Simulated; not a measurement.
Starting structure for the (322) surface of bcc Nb in its 1x1 cell, outermost plane spacing 0.40 Å in the ideal cut.

```xyz
27
Lattice="4.6823 0.0000 0.0000 -2.3412 9.6528 0.0000 0.0000 0.0000 26.5000" Properties=species:S:1:pos:R:3 pbc="T T T"
Nb     2.3412     6.8138     8.0304
Nb     2.3412     3.9747     8.4319
Nb     2.3412     1.1356     8.8334
Nb     0.0000     7.9494     9.2349
Nb     0.0000     5.1103     9.6365
Nb     0.0000     2.2713    10.0380
Nb     2.3412     9.0850    10.4395
Nb     2.3412     6.2460    10.8410
Nb     2.3412     3.4069    11.2425
Nb     2.3412     0.5678    11.6440
Nb     0.0000     7.3816    12.0455
Nb     0.0000     4.5425    12.4470
Nb     0.0000     1.7034    12.8485
Nb     2.3412     8.5172    13.2500
Nb     2.3412     5.6781    13.6515
Nb     2.3412     2.8391    14.0530
Nb     2.3412     0.0000    14.4545
Nb     0.0000     6.8138    14.8560
Nb     0.0000     3.9747    15.2575
Nb     0.0000     1.1356    15.6590
Nb     2.3412     7.9494    16.0605
Nb     2.3412     5.1103    16.4620
Nb     2.3412     2.2713    16.8635
Nb     0.0000     9.0850    17.2651
Nb     0.0000     6.2460    17.6666
Nb     0.0000     3.4069    18.0681
Nb     0.0000     0.5678    18.4696
```

All values below come from PBE (plane waves to 420 eV, PAW).

Set-up: 27 atoms, 10.4 Å thick at the start (thin: gaps and levels are the slab's own); mesh 8x4x1; 0.1 eV smearing; dipole correction on; all atoms relaxed; held to the part of the start's symmetry that mesh and held atoms allow; no spin, no spin-orbit, no U.

Q: Which atoms move most when this structure relaxes, how far, and what energy is gained?

A: the energy falls by 1.25 eV. Moves over a fifth of the largest (Å, atoms counted from 1):

| atom | Δx | Δy | Δz |
|---|---|---|---|
| Nb1 | 0.00 | -0.23 | 0.32 |
| Nb27 | 0.00 | 0.23 | -0.32 |
| Nb2 | 0.00 | -0.09 | 0.19 |
| Nb3 | 0.00 | -0.06 | 0.20 |
| Nb25 | 0.00 | 0.06 | -0.20 |
| Nb26 | 0.00 | 0.09 | -0.19 |
| Nb4 | 0.00 | -0.11 | 0.06 |
| Nb24 | 0.00 | 0.11 | -0.06 |
| Nb7 | 0.00 | -0.08 | -0.10 |
| Nb21 | 0.00 | 0.08 | 0.10 |
| Nb8 | 0.00 | -0.07 | 0.08 |
| Nb20 | 0.00 | 0.07 | -0.08 |

Path of the relaxation:

```json
[
 {"step": "1", "E − E_final (eV)": "1.246", "largest force component (eV/Å)": "1.757"},
 {"step": "2", "E − E_final (eV)": "0.204", "largest force component (eV/Å)": "0.381"},
 {"step": "3", "E − E_final (eV)": "0.033", "largest force component (eV/Å)": "0.199"},
 {"step": "4", "E − E_final (eV)": "0.005", "largest force component (eV/Å)": "0.065"},
 {"step": "6", "E − E_final (eV)": "0.001", "largest force component (eV/Å)": "0.032"},
 {"step": "7", "E − E_final (eV)": "0.000", "largest force component (eV/Å)": "0.027"},
 {"step": "8", "E − E_final (eV)": "0.000", "largest force component (eV/Å)": "0.009"},
 {"step": "9", "E − E_final (eV)": "0.000", "largest force component (eV/Å)": "0.009"}
]
```
